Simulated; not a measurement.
Starting geometry of a relaxation of a model of amorphous La$_{12}$Nb$_{8}$O$_{38}$, as a machine-learned potential (CHGNet) left it. It is a model cell: composition and starting density were chosen by hand, and all elements were melted together.

```
La6Nb4O19
1.0
    9.53016     0.00000     0.00000
    0.00000     9.53016     0.00000
    0.00000     0.00000     9.53016
La Nb O
12 8 38
Direct
  0.71682   0.05761   0.01396
  0.14838   0.25379   0.57409
  0.34700   0.18910   0.92411
  0.49193   0.00921   0.59448
  0.28462   0.97423   0.25222
  0.83409   0.44261   0.42248
  0.68954   0.46230   0.05295
  0.43499   0.79300   0.91932
  0.48983   0.29624   0.34259
  0.77348   0.76015   0.72656
  0.64623   0.77085   0.30695
  0.96196   0.73580   0.09429
  0.03502   0.35419   0.03890
  0.39893   0.61246   0.55987
  0.06550   0.77288   0.46288
  0.30165   0.56877   0.19792
  0.10015   0.57259   0.77855
  0.10094   0.93225   0.83795
  0.79177   0.08712   0.38786
  0.60858   0.36199   0.71854
  0.29980   0.15588   0.42309
  0.64469   0.50911   0.29198
  0.15342   0.53998   0.07138
  0.81474   0.95070   0.22948
  0.90216   0.89772   0.89961
  0.71380   0.71256   0.07072
  0.41799   0.24203   0.69279
  0.53396   0.45184   0.54277
  0.17784   0.72984   0.89034
  0.07868   0.10371   0.74495
  0.45223   0.01623   0.05417
  0.27808   0.76881   0.50866
  0.16445   0.23626   0.12110
  0.64587   0.19154   0.50482
  0.94202   0.21541   0.42744
  0.32786   0.57766   0.73706
  0.92695   0.57833   0.87845
  0.60984   0.54200   0.81426
  0.91923   0.46422   0.17299
  0.41346   0.72905   0.16640
  0.03092   0.78177   0.67450
  0.88722   0.68742   0.41040
  0.31216   0.49831   0.39008
  0.50346   0.96081   0.35578
  0.14573   0.96216   0.02907
  0.41798   0.42641   0.11653
  0.69782   0.20628   0.23454
  0.31384   0.96112   0.78522
  0.06959   0.51508   0.58585
  0.75900   0.93935   0.52215
  0.79444   0.36409   0.66705
  0.55465   0.73495   0.57111
  0.13643   0.37862   0.84548
  0.61462   0.91583   0.81131
  0.14706   0.72761   0.27170
  0.05661   0.95681   0.42279
  0.59573   0.26157   0.90421
  0.87877   0.25100   0.98440
```

Calculation: PBE, scalar-relativistic without spin-orbit coupling (plane waves to 420 eV, PAW). Sampling: the zone centre alone; Fermi-Dirac width 0.02 eV; no spin polarisation. The cell may change its volume and shape.

Bonds are counted up to La-La 3.96 Å, La-Nb 3.54 Å, La-O 3.34 Å, Nb-Nb 3.12 Å, Nb-O 2.44 Å, O-O 1.58 Å. Two cations that share two anions don't count as bonded, nor two that share one unless they lie closer than La-La 3.85 Å, La-Nb 3.45 Å, Nb-Nb 3.04 Å.

What does the relaxation do?

The energy falls by 35 meV/atom in 75 steps, and the largest force component goes from 0.85 to 0.013 eV/Å. The run converged. The volume changes by +2.0 %, to 883.0 Å³ (the energy change holds a step of up to some meV/atom where a fresh plane-wave basis is taken at the new cell). Stress components of up to 0.0 GPa stay. Mean coordination at one set of cut-offs (metal atoms count anions alone where O, N, F or Cl are present): La 8.58 to 8.08, Nb 5.25 to 5.62, O 3.82 to 3.74.

How do the atoms move (Å, apart from the cell's own change and a common shift)?


| atom | dx | dy | dz |
|---|---|---|---|
| O51 | -0.70 | 1.15 | -0.93 |
| O23 | 0.86 | -0.82 | -0.80 |
| O30 | 0.58 | 0.38 | 1.16 |
| O39 | 0.17 | 0.48 | -1.15 |
| O33 | -0.66 | 0.90 | 0.38 |
| O53 | -0.99 | 0.14 | -0.59 |
| O31 | 0.35 | 0.82 | 0.65 |
| O55 | -0.26 | -1.04 | 0.16 |
| O37 | -0.68 | 0.37 | -0.62 |
| La1 | 0.07 | -0.56 | 0.68 |
| La6 | 0.66 | -0.04 | -0.55 |
| O56 | 0.39 | -0.47 | -0.59 |
| O47 | 0.57 | -0.04 | 0.61 |
| O28 | -0.80 | -0.23 | 0.06 |
| O54 | -0.06 | -0.44 | 0.70 |
| La2 | 0.66 | 0.04 | 0.40 |
| La8 | -0.43 | -0.57 | -0.28 |
| O57 | 0.20 | 0.42 | -0.58 |
| O36 | -0.62 | -0.05 | -0.35 |
| O41 | 0.15 | 0.69 | -0.11 |
| O40 | -0.55 | -0.25 | -0.35 |
| Nb17 | -0.60 | 0.06 | -0.23 |
| Nb16 | -0.30 | -0.49 | -0.27 |
| O25 | 0.35 | 0.17 | 0.48 |
| O24 | 0.33 | -0.01 | 0.51 |
| O35 | 0.14 | -0.02 | 0.58 |
| La11 | 0.35 | -0.26 | 0.40 |
| La5 | 0.51 | -0.28 | 0.05 |
| O22 | 0.51 | -0.17 | -0.21 |
| O38 | -0.52 | 0.22 | -0.08 |
| O21 | 0.38 | -0.33 | 0.26 |
| O49 | -0.16 | 0.45 | -0.30 |
| La12 | 0.27 | 0.38 | 0.30 |
| Nb14 | -0.45 | -0.04 | -0.30 |
| O29 | -0.53 | -0.06 | 0.00 |
| O45 | 0.49 | -0.05 | 0.18 |
| O44 | 0.40 | -0.31 | -0.16 |
| La3 | 0.40 | 0.12 | 0.31 |
| La7 | 0.07 | 0.33 | -0.38 |
| Nb20 | -0.26 | 0.21 | -0.38 |
| O26 | 0.30 | 0.18 | 0.34 |
| Nb19 | 0.09 | 0.09 | 0.46 |
| Nb13 | -0.11 | -0.17 | -0.40 |
| La9 | 0.37 | 0.06 | -0.17 |
| La10 | -0.36 | -0.05 | -0.19 |
| O58 | -0.13 | -0.31 | 0.22 |
| O50 | -0.28 | 0.09 | 0.28 |
| Nb18 | 0.21 | 0.15 | 0.28 |
| O34 | -0.11 | 0.07 | 0.35 |
| O52 | -0.33 | -0.14 | -0.03 |
| O27 | -0.16 | -0.12 | 0.26 |
| O46 | 0.23 | -0.19 | 0.12 |
| O42 | -0.01 | 0.11 | 0.30 |
| O43 | 0.02 | -0.17 | -0.23 |
| O32 | 0.04 | 0.04 | -0.27 |
| O48 | 0.04 | -0.27 | 0.00 |
| La4 | -0.18 | -0.10 | -0.10 |
| Nb15 | 0.09 | -0.06 | 0.12 |
